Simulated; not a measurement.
Consider a 24-atom supercell of SnSe$_{2}$ in the CdI2 type structure (space group P-3m1, No. 164; a = 3.7936 Å, c = 5.7438 Å; layered, stacked along the Cartesian z axis) at its relaxed geometry.

All numbers come from PBEsol-D3(BJ), scalar-relativistic without spin-orbit coupling.

Base values:

The mean distance from the defect site to its nearest host atoms comes out as 2.70 Å and the pressure is -0.01 GPa.

Perturbation: a neutral Se vacancy, atoms relaxed at fixed cell, starting from a slightly rattled geometry.

Task: What happens to the mean distance from the defect site to its nearest host atoms?

Result: The mean distance from the defect site to its nearest host atoms goes up by 0.062 Å, from 2.70 Å to 2.77 Å.

Task: What does the calculation give for the largest displacement of a host atom from its site in the perfect cell after the change?

Result: The largest displacement of a host atom from its site in the perfect cell is 0.45 Å.

Task: What does the calculation give for the pressure after the change?

Result: The pressure drops by 0.205 GPa, from -0.01 GPa to -0.21 GPa.

The cell is small, so the values are those of an ordered compound at a high defect concentration; dilute-limit values will differ. The final runs are not spin-polarised. The defect cell is not spin-polarised.
